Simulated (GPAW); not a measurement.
GPAW run on bcc W with every second densest atomic plane taken out (1 atoms in the cell): self-consistent single point.

Method: PBE, GPAW PAW datasets PBE (gpaw-data 1.0.1) (plane waves; GPAW).

The change in words: 2 x 1 x 1 supercell, one W atom taken out, nothing relaxed; kpts: 11 11 11 → 6 11 11. Reference geometry:
```
CELL_PARAMETERS angstrom
     -1.57210     1.57210     1.57210
      1.57210    -1.57210     1.57210
      1.57210     1.57210    -1.57210
ATOMIC_POSITIONS crystal
  W  0.00000 0.00000 0.00000
```

Reference input (self-consistent single point, DFT PBE, plane waves, GPAW PAW datasets PBE (gpaw-data 1.0.1)): mode = pw; ecut = 600 eV; xc = PBE; kpts = 11 11 11; mesh shift (steps) = 0 0 0; occupations.name = fermi-dirac; occupations.width = 0.1 eV; nbands = -7; convergence.density = 1e-05 e/electron; convergence.energy = 1e-05 eV/electron; symmetry.symmorphic = false; symmetry.tolerance = 0.0005. This run's input differs from it in these lines:

```diff
@@ -5,6 +5,6 @@
 atoms = Atoms(['W'],
-              cell=[[-1.572100, 1.572100, 1.572100],
+              cell=[[-3.144200, 3.144200, 3.144200],
                     [1.572100, -1.572100, 1.572100],
                     [1.572100, 1.572100, -1.572100]],
-              scaled_positions=[[0.000000, 0.000000, 0.000000]],
+              scaled_positions=[[0.500000, 0.000000, 0.000000]],
               pbc=True)
@@ -13,3 +13,3 @@
             xc='PBE',
-            kpts=(11, 11, 11),
+            kpts={'size': (6, 11, 11), 'gamma': True},
             occupations=FermiDirac(0.1),
```

Log, with long lists cut:

```
     iter     time        total  log10-change:
                         energy   eigst   dens
iter:   1 --:--:--    -9.003335
iter:   2 --:--:--    -8.928434   -1.68  -1.10
iter:   3 --:--:--    -8.583905   -1.18  -1.13
iter:   4 --:--:--    -8.546287   -3.12  -1.59
iter:   5 --:--:--    -8.547910   -3.78  -1.83
iter:   6 --:--:--    -8.541546   -3.21  -1.86
iter:   7 --:--:--    -8.540407   -4.47  -2.44
iter:   8 --:--:--    -8.540292   -4.00  -2.72
iter:   9 --:--:--    -8.540423c  -5.45  -3.17
iter:  10 --:--:--    -8.540299c  -5.43  -3.14
iter:  11 --:--:--    -8.540306c  -7.27  -4.06
iter:  12 --:--:--    -8.540307c  -8.39c -4.09
iter:  13 --:--:--    -8.540299c  -6.98  -4.12
iter:  14 --:--:--    -8.540302c  -8.34c -4.28
iter:  15 --:--:--    -8.540302c  -9.15c -4.29
iter:  16 --:--:--    -8.540300c  -8.88c -4.32
iter:  17 --:--:--    -8.540301c  -8.90c -4.41
iter:  18 --:--:--    -8.540302c  -8.06c -4.48
iter:  19 --:--:--    -8.540302c  -9.03c -4.73
iter:  20 --:--:--    -8.540304c  -9.16c -4.81
iter:  21 --:--:--    -8.540304c -10.58c -5.74c
Converged after 21 iterations.

Dipole moment: (0.000000, -0.000000, 0.000000) |e|*Ang

Energy contributions relative to reference atoms: (reference = -438771.671655)

Kinetic:        -14.416297
Potential:      +10.770067
External:        +0.000000
XC:              -4.806899
Entropy (-ST):   -0.069306
Local:           -0.052522
SIC:             +0.000000
--------------------------
Free energy:     -8.574957
Extrapolated:    -8.540304

Showing only first 2 kpts
 Kpt  Band  Eigenvalues  Occupancy
  0     5      3.03188    2.00000
  0     6      3.27841    2.00000
  0     7      7.53138    0.00000
  0     8      7.78191    0.00000

  1     5      3.23867    2.00000
  1     6      3.67544    2.00000
  1     7      6.83314    0.00000
  1     8      6.85496    0.00000

Fermi level: 5.25535

No gap
No difference between direct/indirect transitions
Energy (eV): -8.540304

Forces in eV/Ang:
  0 W     0.00000    0.00000    0.00000

Stress tensor:
     0.167830     0.000148     0.000148
     0.000148     0.090134    -0.035693
     0.000148    -0.035693     0.090134
Stress (GPa, Voigt): [ 2.68893e+01  1.44411e+01  1.44411e+01 -5.71860e+00  2.37000e-02
  2.37000e-02]
```

The run converged in 21 iterations. GPAW prints stress with tension positive. Against the reference run the free energy goes up by 2.98 eV/atom. This isn't a vacancy formation energy: half of all sites are empty, and the atoms left form separate flat layers, not a crystal with an isolated vacancy.

The starting cell has typed, rounded lattice constants, without a prior relaxation at this level. Its lattice was rescaled by up to half a per cent. Spin polarisation is off.

Cost on one core of a shared machine: roughly 70 s.
